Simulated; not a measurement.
The parent structure is Na in the bcc (W type) structure (space group Im-3m, No. 229; a = 4.1995 Å; relaxed with 0.1 eV smearing). Axes: x, y, z lie along the cube axes.

The values are results of PBE/PAW, no SOC, earlier PAW set, not measurements.

The change: every lattice vector is stretched by 2.39 %; the atoms relax in the strained cell.

Problem. Predict the stress tensor and what it implies for the stiffness.

Solution. Stress of the strained cell less that of the base (GPa, compression positive):
```
   -0.5     0.0     0.0
    0.0    -0.5     0.0
    0.0     0.0    -0.5
```

Then B = −ΔP/(ΔV/V₀) with ΔV/V₀ = 0.0734 gives secant stiffness values (nonlinear terms included at this strain): B ≈ 6.5 GPa.

As a check, the harmonic strain energy −½ V₀ Δσ:ε is 4.0 meV/atom; the computed energy rise is 4.3 meV/atom.

Stability against distortions was not tested.
